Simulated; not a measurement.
Structures of equal composition on the (111) surface of silicon: C on one of 4 surface atoms, H on every dangling bond; C on one of 4 atoms under the surface, H on every dangling bond. The slabs share one bottom face, and each structure is named by its start. These are constructed structures in small cells; real faces may alloy, dewet or reconstruct in larger ones, and not all known structures of the face are among them. Slabs of eight atomic layers besides the H, Fermi-Dirac smearing of 0.025 eV. Bottom of the slabs: silicon without C, H on every dangling bond, free. Relaxed from the named starts with such symmetry as they have, on meshes of like density; energies extrapolated to zero smearing; spin only where a row says so; no spin-orbit coupling, no U. Brackets mark spin-polarised runs, whose order is one that fits the cell. Where a second, spin-polarised start was run, the lower counts.

The numbers are results of PBE (plane waves to 420 eV, PAW), not measurements.

Question: Put the candidates in order of energy per 1x1 cell, lowest first, for PBE.

Answer: C on one of 4 surface atoms, H on every dangling bond (0.000 eV), C on one of 4 atoms under the surface, H on every dangling bond (0.100 eV)
